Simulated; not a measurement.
Defect migration in Ta3N5 (Cmcm): N vacancy, charge state +3. Computed with PBE, PAW (plane waves to 420 eV).

Settings: 96 host sites, the relaxed PBE lattice, the Γ point alone, smearing 0.01 eV, spin-restricted, no image-charge correction. Energies are static. Spin-orbit coupling is left out. The charge state is imposed; whether it is stable for some Fermi level was not computed. Forms of the defect that were not tried may lie lower.

Barriers: single points on a 2×2×2 k-point mesh shifted by half a step at the bands' geometries (they differ from the bands' own by up to 0.18 eV, and are uncertain by about as much).

The step: one N atom jumps into the vacancy from a nearby N site. Atoms about the jump, Cartesian Å from the middle of the jump, before and after:

| atom | x0 | y0 | z0 | x1 | y1 | z1 |
|---|---|---|---|---|---|---|
| N1 | 0.00 | -1.15 | 0.19 | 0.00 | 1.15 | -0.19 |
| Ta2 | 0.00 | 0.17 | 1.82 | 0.00 | 0.46 | 1.73 |
| Ta3 | 0.00 | -0.45 | -1.86 | 0.00 | -0.10 | -1.75 |
| N4 | -1.98 | -0.23 | 1.77 | -1.89 | -0.31 | 1.60 |
| N5 | 1.98 | -0.23 | 1.77 | 1.89 | -0.31 | 1.60 |
| N6 | -1.96 | -0.96 | -1.66 | -1.81 | -0.98 | -1.45 |
| N7 | 1.96 | -0.96 | -1.66 | 1.81 | -0.98 | -1.45 |
| N8 | 0.00 | 2.10 | 1.82 | 0.00 | 2.27 | 2.20 |
| Ta9 | -1.96 | -1.99 | 0.31 | -2.17 | -2.04 | 0.30 |
| Ta10 | 1.96 | -1.99 | 0.31 | 2.17 | -2.04 | 0.30 |
| N11 | 0.00 | 1.23 | -2.87 | 0.00 | 1.30 | -3.04 |
| Ta12 | 0.00 | 3.48 | 0.46 | 0.00 | 3.12 | 0.27 |

**Question.** Where do these atoms stand at the saddle point, and how high is it?

**Answer.** 
```
atom      x      y      z
----  -----  -----  -----
N1    -0.03   0.24  -0.04
Ta2    0.00   0.41   1.84
Ta3    0.00  -0.26  -1.88
N4    -1.97  -0.28   1.75
N5     1.95  -0.28   1.74
N6    -1.91  -1.07  -1.62
N7     1.90  -1.06  -1.61
N8     0.00   2.30   2.07
Ta9   -2.11  -1.94   0.28
Ta10   2.11  -1.95   0.28
N11    0.00   1.30  -2.97
Ta12   0.00   3.44   0.45
```
It lies 1.71 eV above the start and 1.29 eV above the end. The program found a first-order saddle point.
